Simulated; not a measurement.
Start of a relaxation of (CaSe)4/(SnSe)2 rock salt (001) superlattice on SnSe (SnSe held in this type, which need not be the stable form):

```xyz
12
Lattice="4.2886 0.0000 0.0000 0.0000 4.2886 0.0000 0.0000 0.0000 17.8338" Properties=species:S:1:pos:R:3 pbc="T T T"
Ca     0.0000     0.0000     0.0000
Se     2.1443     2.1443     0.0000
Ca     2.1443     2.1443     2.9440
Se     0.0000     0.0000     2.9440
Ca     0.0000     0.0000     5.8880
Se     2.1443     2.1443     5.8880
Ca     2.1443     2.1443     8.8319
Se     0.0000     0.0000     8.8319
Sn     0.0000     0.0000    11.8184
Se     2.1443     2.1443    11.8184
Sn     2.1443     2.1443    14.8473
Se     0.0000     0.0000    14.8473
```

All values below come from PBE (plane waves to 420 eV, PAW). Spin–orbit coupling is left out. Its k-point mesh 7×7×2, Fermi–Dirac width 0.01 eV.

Held fixed: cell quantities a, b, angles; free forces relaxed under 0.02 eV/Å.

What does it relax into, and how much energy is released?

The energy falls by 0.019 eV, and the end has space group P4/nmm, which the start had and the run cannot lower.

```xyz
12
Lattice="4.2886 0.0000 0.0000 0.0000 4.2886 0.0000 0.0000 0.0000 17.9986" Properties=species:S:1:pos:R:3 pbc="T T T"
Ca     0.0000     0.0000    -0.0024
Se     2.1443     2.1443     0.0103
Ca     2.1443     2.1443     2.9844
Se     0.0000     0.0000     2.9729
Ca     0.0000     0.0000     5.9291
Se     2.1443     2.1443     5.9407
Ca     2.1443     2.1443     8.9160
Se     0.0000     0.0000     8.9032
Sn     0.0000     0.0000    11.9101
Se     2.1443     2.1443    11.8833
Sn     2.1443     2.1443    15.0020
Se     0.0000     0.0000    15.0289
```
